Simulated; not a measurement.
Consider a (10-10) superlattice of 2 layers of AlN and 4 of ZnO (both in the wurtzite type), in-plane lattice that of GaN; the cell holds Al4N4Zn8O8.

These are PBE (plane waves to 420 eV, PAW) values and carry that method's errors. Scalar-relativistic, without spin–orbit coupling; PBE gaps are too small against experiment. Its k-point mesh 7×5×2, Fermi–Dirac width 0.01 eV.

Problem. Predict its period and gap.

Solution. 
* **period**: 16.80 Å
* **in-plane lattice vector**: 3.218 Å
* **strain of bulk AlN held on this lattice, in plane and along the normal**: +2.81 and +4.50 %, then -1.88 %
* **strain of bulk ZnO held on this lattice, in plane and along the normal**: -1.87 and -0.95 %, then +1.53 %
* **PBE gap of the superlattice over the mesh and listed points off it**: 1.31 eV
